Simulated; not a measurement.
Start of a relaxation of bcc V (0 0 1) on zinc-blende CuI (0 0 1) (film strained to the substrate, started from cuts of the bulks and a machine-learned relaxation; slabs Cu5I6 and V16, which can lie off the formulas), prepared with a machine-learned potential:…

```xyz
27
Lattice="4.2992 0.0000 0.0006 0.0000 4.2992 0.0014 0.3595 -1.0657 29.8148" Properties=species:S:1:pos:R:3 pbc="T T T"
Cu     4.3197     0.0001     5.4666
Cu     2.1156     2.1485     2.4618
Cu     4.2915    -0.0089    11.4844
Cu     2.1601     2.1462     8.4696
Cu     2.0955     2.1353    14.4857
I      4.2529     2.1503     3.8801
I      1.9211     0.0024     0.8598
I      4.3078     2.1431     9.9845
I      2.1656    -0.0032     6.9398
I      4.2434     2.2083    16.0245
I      2.1322     0.0003    13.0325
V      4.3147     3.2316    19.9258
V      2.1637     1.0748    19.9165
V      4.3167     1.0798    18.4694
V      2.1733     3.2033    18.4516
V      4.3073     3.2352    22.8753
V      2.1570     1.0859    22.8749
V      4.3085     1.0834    21.3997
V      2.1585     3.2330    21.4041
V      4.3212     3.2355    25.8250
V      2.1743     1.0859    25.8251
V      4.3127     1.0858    24.3527
V      2.1631     3.2350    24.3529
V      4.3758     3.2351    28.7743
V      2.2164     1.0852    28.7604
V      4.3437     1.0865    27.3107
V      2.1918     3.2363    27.3041
```

Method: PBE (plane waves to 420 eV, PAW). Spin–orbit coupling is left out; the runs are not spin-polarised. Its k-point mesh 7×7×1, Fermi–Dirac width 0.05 eV.

Held fixed: cell quantities a, b, gamma; free forces relaxed under 0.04 eV/Å.

Question: What does it relax into, and how much energy is released?

Answer: The energy falls by 0.538 eV, and the end has space group P1.

```xyz
27
Lattice="4.2991 0.0003 -0.0281 0.0003 4.2984 0.0853 0.1610 -0.4836 30.2829" Properties=species:S:1:pos:R:3 pbc="T T T"
Cu     4.1272    -0.0471     5.5362
Cu     1.9554     2.1301     2.5811
Cu     4.1661    -0.1718    11.6147
Cu     1.9977     2.0392     8.6323
Cu     2.0403     1.9290    14.7134
I      4.1160     2.1319     4.0382
I      1.9508     0.0288     0.9219
I      4.1564     2.0104    10.1153
I      1.9872    -0.0783     7.0478
I      4.1960     1.8732    16.1762
I      2.0256    -0.1971    13.1248
V      4.1793     3.9157    20.3269
V      2.0300     1.7618    20.2898
V      4.1766     1.7929    18.9563
V      2.0199     3.9373    19.0660
V      4.2009     3.8757    23.3261
V      2.0511     1.7284    23.3069
V      4.1876     1.7345    21.7831
V      2.0396     3.8864    21.8264
V      4.2291     3.8815    26.2788
V      2.0795     1.7307    26.2499
V      4.2148     1.7302    24.7170
V      2.0656     3.8800    24.7855
V      4.2495     3.8452    29.1049
V      2.0989     1.6949    29.0012
V      4.2410     1.7127    27.7546
V      2.0893     3.8644    27.7491
```
